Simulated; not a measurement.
A user runs the unnamed code on NiSb (P1, 8 atoms in the cell) and asks whether the run is sound. The aim is a self-consistent single point with DFT, PBE, plane waves, PAW files.

Cell that was meant: a = 3.6016 Å, b = 3.6016 Å, c = 12.1504 Å, α = 90.00°, β = 90.00°, γ = 120.00°.

Part of the input:

Unnamed-code input:
```yaml
    - { symbol: Sb, position: [0.007411, 0.013128, 0.492890] }
    - { symbol: Sb, position: [0.294404, 0.645770, 0.746319] }
    - { symbol: Sb, position: [0.645573, 0.326802, 0.248613] }
basis:
  ecutrho_ratio: 1
kpoints:
  mp_grid: { grid: [4, 4, 1] }
hamiltonian:
```

Output (repeated stretches shortened):

```
WARN basis.ecutwfc = 420 eV, the default
WARN basis.ecutrho_ratio = 1 (ecutrho = 420 eV) is below the records' recommended cutoff
   [... lines left out ...]
Symmetry: 1 space group operations
Space group: P1 (ITA 1), of the structure as read, at distance tolerance 5.1e-5 Å
Magnetic group: BNS 1.1 (UNI 1), of the structure as read, at distance tolerance 5.1e-5 Å
k-points: 10 of 16 (time reversal used)
Initial density: superposition of atomic densities (chi_scale 0.1, normalization cell)
Starting moments: Σ|m| = 8 μB on 4 of 8 sites
Initial wavefunctions: pseudopotential atomic-orbital guess
Eigensolver: davidson
Functional: x = pbe(κ = 0.804, μ = 0.2195149727645171), c = pbe(β = 0.06672455060314922)
SCF iter   1: F=—  HF=-49296.074662 eV  |F-HF|=—  |Δ(HF+E_count)|=         —  Δρ=1.60e-1 (↑1.13e-1 ↓1.60e-1)  dr2=4.56e0  dr2_m=2.30e1  M=1.105 μB ∫|m|=1.614 μB  β_m=0.30  ethr=3.10e-3  ⟨swp⟩=7.0  Hψ=6761  notcnv=0  defer=39
Mixer restart at iter 1: flushing history
all-band conjugate gradients solve this SCF's bands
preconditioner: auto → Kerker (q_TF=auto, 2.713 Å⁻¹)
   [... lines left out ...]
SCF iter  16: F=—  HF=-49303.123975 eV  |F-HF|=—  |Δ(HF+E_count)|=   3.74e-8  Δρ=3.56e-6 (↑3.56e-6 ↓3.53e-6)  dr2=5.40e-8  dr2_m=4.36e-11  M=0.000 μB ∫|m|=0.000 μB  β_m=0.84  ethr=3.76e-10  ⟨swp⟩=2.0  Hψ=1996  notcnv=0  defer=228
SCF iter  17: F=-49303.123975 eV  HF=-49303.123975 eV  |F-HF|=4.84e-8  |Δ(HF+E_count)|=   1.18e-8  Δρ=3.48e-6 (↑3.46e-6 ↓3.48e-6)  dr2=5.42e-8  dr2_m=3.01e-12  M=0.000 μB ∫|m|=0.000 μB  ethr=4.09e-11  ⟨swp⟩=9.2  Hψ=8387  notcnv=0
SCF 1 converged in 17 iterations: F = -49303.123975 eV  dr2 = 5.42e-8
WARN: the starting moments were not kept: the SCF closed with an absolute magnetisation of 2.0e-6 μB, where they sum to 8 μB in size (4 sites) …
   [... lines left out ...]
Absolute magnetization: 0.0000 μB (∫|ρ↑−ρ↓|, with the PAW one-centre terms)
Free energy (F): -49303.123975 eV
Fermi energy:    15.505177 eV
   [... lines left out ...]
  P = ⅓ Tr σ = 34.6672 GPa (346.672 kbar)
  The stress holds the Pulay correction, which leaves out the density cutoff's part. Without it, at fixed plane waves, as pw.x and ABINIT print it …
settings of this run that can trade accuracy for cost: basis.ecutrho_ratio < 4. Do not mix this run's numbers with those of runs without the same settings …
```

Q: Is this run sound? If not, what is wrong?

A: The run is not sound. The fault is a density cutoff or grid that is too coarse. The density and potential grid has to resolve products of orbitals and any augmentation charge. To fix it, restore the density cutoff. The run converged in 17 iterations without an error; against the sound input the free energy drops by 770 meV/atom, the pressure goes from 9.90 to 34.67 GPa and the largest force goes from 2.079 to 2.020 eV/Å. The full log also holds (shortened here): “WARN basis.ecutrho_ratio = 1 (ecutrho = 420 eV) is below the records' recommended cutoff”. At a fixed set of plane waves, without the program's Pulay estimate, the pressure is 34.59 GPa against 9.85 GPa.

An input that runs soundly differs in these lines (not the only fix; some lines may just follow from the change or write a value another way):
```diff
-basis:
-  ecutrho_ratio: 1
```

With that input, the run converged in 18 iterations: free energy E − TS (on the zero of these files) -49296.9674 eV; Fermi level (on the code's own zero) 15.51 eV; pressure 9.90 GPa; largest force (vector length) 2.079 eV/Å; size of the cell's spin moment 0.00 μB (DFT, PBE, plane waves, PAW files).

On the sound input: the starting cell was generated: these elements placed on a structure prototype, without a prior relaxation; it need not be a known phase or ordering of this composition. Its atoms were displaced at random from the sites of space group no. 194. The starting moments vanished: the run ended non-magnetic, which need not be the lowest state. The program warned that a starting moment was not kept. With a pressure of about 10 GPa the cell is away from its equilibrium volume at this level. Forces in this geometry exceed 1 eV/Å. The unnamed code's pressure includes its estimate of the finite-basis (Pulay) stress. Without a gap this mesh is coarse (it stands for a supercell whose shortest vector is 12 Å).
